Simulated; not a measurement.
Starting structure for O on the 1x1 (111) surface of fcc Ni, ferromagnetic, one in a 2x2 cell, started at the site 'bridge Ni-Ni (span 2.5 Å)'.

```
CELL_PARAMETERS angstrom
      4.97715     0.00000     0.00000
     -2.48857     4.31034     0.00000
      0.00000     0.00000    25.50000
ATOMIC_POSITIONS crystal
  Ni 0.16667 0.33333 0.38155
  Ni 0.16667 0.83333 0.38155
  Ni 0.66667 0.33333 0.38155
  Ni 0.66667 0.83333 0.38155
  Ni 0.33333 0.16667 0.46024
  Ni 0.33333 0.66667 0.46024
  Ni 0.83333 0.16667 0.46024
  Ni 0.83333 0.66667 0.46024
  Ni 0.00000 0.00000 0.53976
  Ni 0.00000 0.50000 0.53976
  Ni 0.50000 0.00000 0.53976
  Ni 0.50000 0.50000 0.53976
  Ni 0.16667 0.33333 0.61845
  Ni 0.16667 0.83333 0.61845
  Ni 0.66667 0.33333 0.61845
  Ni 0.66667 0.83333 0.61845
  O  0.16667 0.08333 0.67727
```

These are PBE (plane waves to 420 eV, PAW) values and carry that method's errors.

Slab: 17 atoms, 6.0 Å thick at the start under the adsorbate (thin: gaps and levels are the slab's own); k 7x7x1, smearing 0.1 eV, dipole-corrected; 8 atoms held, the rest relaxed; symmetry of the start imposed; spin-polarised, no spin-orbit, no U, no dispersion correction. Held atoms (counted from 1): 1, 2, 3, 4, 5, 6, 7, 8.

Which atoms move most when this structure relaxes, how far, and what energy is gained?

the energy falls by 1.00 eV. At the end it is bonded to 3 Ni. In PBE it is, or lies within 0.03 eV of, the lowest of the starts that converged. Moves over a fifth of the largest (Å, atoms counted from 1):

```json
[
 {"atom": "O17", "Δx": "0.62", "Δy": "0.36", "Δz": "-0.34"}
]
```

Path of the relaxation:

```
step  E − E_final (eV)  largest force component (eV/Å)
----  ----------------  ------------------------------
1                0.999                           2.955
2                0.746                           2.053
3                0.527                           0.504
4                0.351                           0.977
5                0.092                           0.562
6                0.001                           0.094
7                0.000                           0.007
```
